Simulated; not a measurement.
A bare W wire along [111], 31 atoms a period, stretched and compressed along its axis from its relaxed period of 2.702 Å, atoms relaxed at each length.

These are PBE (plane waves to 420 eV, PAW) values and carry that method's errors. Mesh 1×1×22. No spin polarisation, so a magnetic state wasn't tested. One-dimensional cell, images about 11 Å apart. An idealised model, cut from the bulk lattice. Only distortions within the start's symmetry and period were free. Values not marked SOC lack spin–orbit coupling. Buckling under compression is shut out by symmetry and the short period. Energies are free energies at a Fermi–Dirac width of 0.05 eV, from the unstrained cell.

| strain (%) | energy (meV a period) | axial force (nN) |
|---|---|---|
| -3.0 | +610 | -25.59 |
| -1.5 | (withheld) | (withheld) |
| 0.0 | 0 | -0.02 |
| +1.5 | +124 | +9.48 |
| +3.0 | +463 | +17.07 |
| +6.0 | (withheld) | (withheld) |

Task: Some entries are withheld; supply them.

Result: 
- -1.5, energy (meV a period): +144
- -1.5, axial force (nN): -11.69
- +6.0, energy (meV a period): +1641
- +6.0, axial force (nN): +28.87
